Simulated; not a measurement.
Consider this model of amorphous Si$_{40}$P$_{4}$O$_{90}$.

```
CELL_PARAMETERS angstrom
     13.06262     0.15071     0.35167
      0.15071    13.07890    -0.53949
      0.35167    -0.53949    12.50720
ATOMIC_POSITIONS crystal
  Si 0.16685 0.89036 0.53756
  Si 0.86966 0.83604 0.04641
  Si 0.42910 0.73880 0.65509
  Si 0.84042 0.01380 0.20552
  Si 0.75763 0.20123 0.74606
  Si 0.83034 0.80366 0.27159
  Si 0.38510 0.87008 0.45542
  Si 0.10880 0.79434 0.72863
  Si 0.08883 0.80467 0.96368
  Si 0.07704 0.56332 0.70908
  Si 0.79320 0.28034 0.52285
  Si 0.53721 0.05079 0.12560
  Si 0.72499 0.14766 0.06406
  Si 0.90750 0.42351 0.67691
  Si 0.44180 0.65231 0.33751
  Si 0.10674 0.56257 0.95334
  Si 0.28774 0.76724 0.06355
  Si 0.99347 0.23278 0.75917
  Si 0.07051 0.23390 0.98345
  Si 0.40917 0.06450 0.33021
  Si 0.65711 0.45841 0.46261
  Si 0.31267 0.52638 0.67391
  Si 0.73640 0.41366 0.84989
  Si 0.74150 0.01340 0.84273
  Si 0.91281 0.90665 0.67405
  Si 0.06275 0.57282 0.35349
  Si 0.03438 0.07288 0.57205
  Si 0.26705 0.34960 0.08231
  Si 0.99373 0.47146 0.15605
  Si 0.96953 0.77553 0.47040
  Si 0.26544 0.57889 0.20717
  Si 0.46683 0.74588 0.88825
  Si 0.94689 0.15551 0.37371
  Si 0.31384 0.28447 0.30726
  Si 0.84921 0.34855 0.04462
  Si 0.32495 0.98148 0.13246
  Si 0.64238 0.87657 0.98649
  Si 0.07966 0.35016 0.32651
  Si 0.33743 0.46655 0.90815
  Si 0.67731 0.64542 0.36204
  P  0.15371 0.02906 0.98254
  P  0.65162 0.65385 0.60017
  P  0.41770 0.46380 0.45397
  P  0.55306 0.55694 0.93905
  O  0.06210 0.38111 0.20558
  O  0.97739 0.35389 0.74720
  O  0.92786 0.07613 0.27089
  O  0.74227 0.22559 0.62280
  O  0.18127 0.82393 0.04911
  O  0.01506 0.87812 0.73355
  O  0.07072 0.84492 0.47418
  O  0.08593 0.67836 0.99415
  O  0.14189 0.00976 0.57770
  O  0.21731 0.02008 0.08887
  O  0.37097 0.18863 0.35898
  O  0.98073 0.51556 0.64587
  O  0.69899 0.09608 0.76409
  O  0.88695 0.95511 0.09376
  O  0.07452 0.12073 0.02836
  O  0.25214 0.46493 0.14721
  O  0.56337 0.63866 0.31828
  O  0.54463 0.80603 0.96397
  O  0.01231 0.65534 0.44757
  O  0.95720 0.28516 0.01607
  O  0.76064 0.26690 0.07033
  O  0.32456 0.28604 0.17543
  O  0.26288 0.88212 0.45110
  O  0.38339 0.59021 0.24466
  O  0.42907 0.98348 0.42468
  O  0.33326 0.35923 0.96787
  O  0.87903 0.76897 0.15156
  O  0.04739 0.49300 0.03999
  O  0.82486 0.93746 0.76989
  O  0.35902 0.72879 0.95439
  O  0.70584 0.34628 0.46685
  O  0.93431 0.00979 0.61099
  O  0.06549 0.45904 0.40220
  O  0.36678 0.39318 0.36846
  O  0.02228 0.09787 0.44882
  O  0.59508 0.59929 0.03922
  O  0.42393 0.03717 0.07677
  O  0.80826 0.41760 0.95175
  O  0.70294 0.29564 0.82260
  O  0.18169 0.59721 0.31074
  O  0.07806 0.94102 0.96802
  O  0.90970 0.79916 0.36541
  O  0.35252 0.46946 0.77604
  O  0.06943 0.68225 0.68516
  O  0.70859 0.69526 0.69029
  O  0.99793 0.26304 0.34744
  O  0.19549 0.82657 0.63881
  O  0.87600 0.43239 0.14353
  O  0.25995 0.66889 0.12885
  O  0.51677 0.06872 0.25734
  O  0.04354 0.17915 0.64662
  O  0.87912 0.36075 0.56400
  O  0.75383 0.82240 0.00111
  O  0.66087 0.53069 0.57624
  O  0.80090 0.45712 0.74802
  O  0.41443 0.82785 0.57158
  O  0.44502 0.79318 0.77415
  O  0.19334 0.29961 0.34320
  O  0.23067 0.52989 0.94068
  O  0.22155 0.05239 0.89011
  O  0.53318 0.43347 0.44379
  O  0.74243 0.71868 0.29115
  O  0.59847 0.14506 0.07403
  O  0.07353 0.22260 0.85231
  O  0.64900 0.94274 0.88149
  O  0.70890 0.52278 0.36845
  O  0.35119 0.85807 0.12700
  O  0.83665 0.18998 0.43545
  O  0.89664 0.81059 0.58034
  O  0.41686 0.77294 0.36627
  O  0.19087 0.51631 0.66027
  O  0.62504 0.47527 0.86921
  O  0.06407 0.53772 0.83352
  O  0.75907 0.10055 0.17413
  O  0.16503 0.29538 0.03748
  O  0.37087 0.45130 0.56807
  O  0.40477 0.58003 0.43978
  O  0.31671 0.01874 0.26093
  O  0.77385 0.08182 0.95375
  O  0.15257 0.78650 0.84393
  O  0.78869 0.92426 0.27603
  O  0.87766 0.18761 0.77765
  O  0.52567 0.63354 0.85168
  O  0.68175 0.69690 0.48747
  O  0.99226 0.56877 0.24806
  O  0.44522 0.50649 0.95839
  O  0.53157 0.67026 0.60776
  O  0.95885 0.80332 0.95679
  O  0.34548 0.64569 0.66515
  O  0.60994 0.94767 0.09754
```

Methods: PBE, scalar-relativistic without spin-orbit coupling; r2SCAN, scalar-relativistic without spin-orbit coupling. Neutral PBE cell, which sets geometry, pressure and energy: sampling: a 2×2×2 Γ-centred mesh; Fermi-Dirac width 0.02 eV; no spin polarisation.

Preparation: random packing, a CHGNet melt and quench, and a DFT relaxation. O atoms were pushed apart during the dynamics, to hinder bonds among them. The hot cell started wider than the set density and was brought back towards it in steps. It is the lowest in DFT energy of 4 quenches. It is a model cell: composition and starting density were chosen by hand, and all elements were melted together. No dispersion term was used. Cooling ran many orders faster than in experiment, which tends to leave more defects and strain. Values belong to this one cell and scatter from quench to quench. Volume and shape were free in the relaxation.

Problem. Give the pressure, the energy against reference phases and the spacing of the highest filled and lowest empty levels.

Solution. 
- Pressure on a 2×2×2 Γ-centred mesh: 0.01 GPa
- Largest force and stress component on that mesh (the relaxation ran on the zone centre alone): 0.02 eV/Å and 0.0 GPa
- Energy relative to alpha cristobalite + P2O5 (Fdd2) (lowest mix at this level among the phases computed, not always the ambient ones): 0.078 eV/atom
- Level gap on a 2×2×2 Γ-centred mesh (PBE): 3.61 eV
- Level gap at the zone centre (PBE): 3.61 eV
- Level gap at the zone centre (r2SCAN): 4.31 eV
- Distance between the nearest levels spread over more than a fifth of the atoms or a third of the atoms of their main element (six at least) (PBE, zone centre): 5.19 eV

Problem. At PBE and the zone centre, how localised are the states just below and above the Fermi level (participation number: the atoms over which a state spreads)?

Solution. The highest filled state is spread over 2.4 atoms' worth, largest on O104, with weights by element (charge in smoothed Voronoi cells) O 0.95, P 0.04, Si 0.01. The lowest empty state is spread over 51.8 atoms' worth, largest on Si34, with weights by element (charge in smoothed Voronoi cells) O 0.66, Si 0.29, P 0.05.

At PBE the levels at the filled edge of the gap are localised (band-tail or defect states), and the nearest spread-out levels lie 5.2 eV apart at the zone centre.

Bonds are counted up to Si-Si 2.60 Å, Si-P 2.55 Å, Si-O 1.92 Å, P-P 2.50 Å, P-O 2.08 Å, O-O 1.58 Å. Two cations that share two anions don't count as bonded, nor two that share one unless they lie closer than Si-Si 2.38 Å, Si-P 2.33 Å, P-P 2.29 Å.

A PBE run started with 1 μB on atoms that lack a bond or may hold spare charge lost its moments; other starts weren't tried.
